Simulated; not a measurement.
Step 3 of the relaxation of Mg interstitial in beta Si3N4, charge +2: positions (Å) and forces (eV/Å). Level of theory: PBE, PAW (plane waves to 420 eV). 2×2×2 shifted k-points, no spin polarisation. The relaxation began from host sites, with small random moves. Other starts of this defect can end lower.

```
85
Lattice="7.6637 0.0000 0.0000 0.0000 13.2739 0.0000 0.0000 0.0000 8.7798" Properties=species:S:1:pos:R:3:forces:R:3 pbc="T T T"
Si     0.2432     2.7627     0.7571   -0.0715   -0.1459    0.0369
Si     1.3988     5.4972     0.7348   -0.1082   -0.2391    0.0070
Si     1.6047     8.1719     2.1952   -0.0996    0.1172    0.0546
Si     2.2442    11.6817     0.7562    0.0181    0.1228   -0.0236
Si     2.4420     1.1660     2.2071   -0.0045   -0.0955   -0.0373
Si     3.6194     3.9438     2.1919    0.0240   -0.2800   -0.0191
Si     4.0511     9.2903     0.7289   -0.0370    0.1930    0.0291
Si     5.1770    12.0964     0.7537    0.0680    0.0445   -0.1215
Si     5.4361     1.5188     2.2141   -0.0165    0.0791   -0.2658
Si     6.0459     5.1251     0.7324    0.1362   -0.2321    0.0636
Si     6.2707     7.7967     2.1997    0.0938    0.1721   -0.0300
Si     7.4524    10.5724     2.2178    0.0293    0.1167   -0.2145
N     -0.0039     4.4447     0.7256    0.0326    0.2888   -0.0055
N     -0.0054     8.8622     2.1791   -0.0033   -0.2443    0.0260
N      1.0255     2.1781     2.1957   -0.0429    0.1545    0.1171
N      1.3753    11.3027     2.2054    0.0598   -0.1113    0.0350
N      1.4253     6.4387     2.1961    0.0068    0.0267    0.0137
N      2.2932     0.1843     0.7150    0.0026    0.0838    0.0279
N      2.4406     8.6368     0.7265    0.0490   -0.0288   -0.0243
N      2.7816     4.4217     0.7310    0.0101    0.1681   -0.0138
N      3.8395     2.1945     2.1583    0.0024    0.2009    0.0704
N      3.8316    11.0409     0.7106    0.0064   -0.1863    0.0671
N      4.8739     8.8527     2.1937   -0.0007   -0.1180    0.0167
N      5.2292     4.6166     2.1869   -0.0075    0.1496    0.0628
N      5.2274    13.0580     2.1930    0.0364   -0.0231    0.1310
N      6.2375     6.8479     0.7349   -0.0638   -0.0099   -0.0428
N      6.3631     1.8786     0.7217   -0.0525   -0.0875    0.0749
N      6.6964    11.1992     0.7157    0.0118    0.0377    0.0941
Si     0.2124     2.7043     3.6708    0.1520   -0.2569   -0.1210
Si     1.3977     5.4777     3.6579    0.0505   -0.1218   -0.0369
Si     1.6059     8.1669     5.1202    0.0082    0.1049   -0.0541
Si     2.2325    11.7373     3.6772   -0.1197    0.1993   -0.1272
Si     2.4484     1.1737     5.1105   -0.0098   -0.2309    0.0017
Si     3.6235     3.9490     5.1167    0.0167   -0.2288   -0.0266
Si     4.0451     9.3263     3.6610   -0.0850    0.1338   -0.0231
Si     5.2141    12.0987     3.6717   -0.0164    0.1995   -0.0082
Si     5.4300     1.5288     5.1075    0.0291   -0.0145    0.1176
Si     6.0645     5.1006     3.6571   -0.0522   -0.0857   -0.0532
Si     6.2690     7.7940     5.1184    0.0401    0.1070   -0.0078
Si     7.4518    10.5656     5.1123   -0.0271    0.2262    0.0576
N      0.0084     4.4212     3.6547   -0.0671    0.1493    0.0375
N     -0.0008     8.8488     5.1232   -0.0208   -0.1364   -0.0119
N      1.0223     2.1674     5.1285   -0.0913    0.1862   -0.0837
N      1.3739    11.3072     5.1336   -0.0052   -0.1202   -0.0495
N      1.4284     6.4305     5.1208    0.0106    0.0149    0.0217
N      2.4120     0.2040     3.6533    0.0375   -0.0168    0.1007
N      2.4401     8.6395     3.6549    0.0455   -0.0805    0.0491
N      2.8028     4.4269     3.6520   -0.0558    0.1520    0.0401
N      3.8350     2.2101     5.1181    0.0144    0.1833    0.0032
N      3.8264    11.0617     3.6630    0.0797   -0.1670    0.0072
N      4.8672     8.8470     5.1235    0.0208   -0.1287    0.0334
N      5.2274     4.6317     5.1210    0.0310    0.1252    0.0136
N      5.2456    13.0676     5.1297    0.0020   -0.1011   -0.1166
N      6.2397     6.8393     3.6545   -0.0295   -0.0178    0.0384
N      6.2886     1.9690     3.6547    0.0112    0.0353    0.0113
N      6.6386    11.0993     3.6556    0.0095   -0.0893    0.1178
Si     0.2067     2.7023     6.5667    0.0489   -0.1928    0.0772
Si     1.3939     5.4756     6.5782    0.0002   -0.1378    0.0259
Si     1.6201     8.1499     8.0430   -0.0934    0.1324    0.0147
Si     2.2322    11.7474     6.5757   -0.0469    0.1319    0.0663
Si     2.4803     1.1748     8.0290    0.0253    0.0171    0.0602
Si     3.6158     3.9860     8.0466    0.0084   -0.3139    0.0630
Si     4.0476     9.3267     6.5859    0.0016    0.2044   -0.0058
Si     5.2227    12.1013     6.5736   -0.0085    0.2257    0.1197
Si     5.4165     1.5936     8.0258   -0.0609   -0.1424    0.1511
Si     6.0647     5.1035     6.5804   -0.0025   -0.1697   -0.0142
Si     6.2704     7.7785     8.0428    0.0994    0.1650    0.0437
Si     7.4249    10.5128     8.0201    0.0466    0.1216    0.1462
N      0.0081     4.4127     6.5994   -0.0270    0.1981   -0.0287
N      0.0083     8.8310     8.0563   -0.0508   -0.2775   -0.0412
N      0.9657     2.0783     8.0637    0.0192   -0.0726   -0.1168
N      1.3075    11.3905     8.0607   -0.0566    0.0384   -0.0622
N      1.4281     6.4253     8.0439    0.0600    0.0572   -0.0368
N      2.4301     0.2142     6.5885   -0.0012   -0.0862   -0.0511
N      2.4409     8.6458     6.5877    0.0567   -0.0602   -0.0035
N      2.7940     4.4219     6.5830   -0.0367    0.1590   -0.0202
N      3.8286     2.2305     8.0730   -0.0271    0.2398   -0.0838
N      3.8272    11.0739     6.6254    0.0093   -0.2289   -0.0860
N      4.8865     8.8509     8.0475   -0.0225   -0.1351   -0.0371
N      5.2281     4.6324     8.0504   -0.0176    0.0821   -0.0523
N      5.3615    13.0890     8.0671    0.0433   -0.1480   -0.0731
N      6.2461     6.8352     6.5814   -0.0381    0.0044   -0.0029
N      6.2834     1.9700     6.5777    0.0211    0.1230   -0.0392
N      6.6432    11.0958     6.5844   -0.0363   -0.1247   -0.0965
Mg    -0.0089    -0.0003    -0.0055    0.0247    0.0162    0.0210
```

The cell's energy here lies 0.031 eV above the relaxed end, reached after 6 steps.
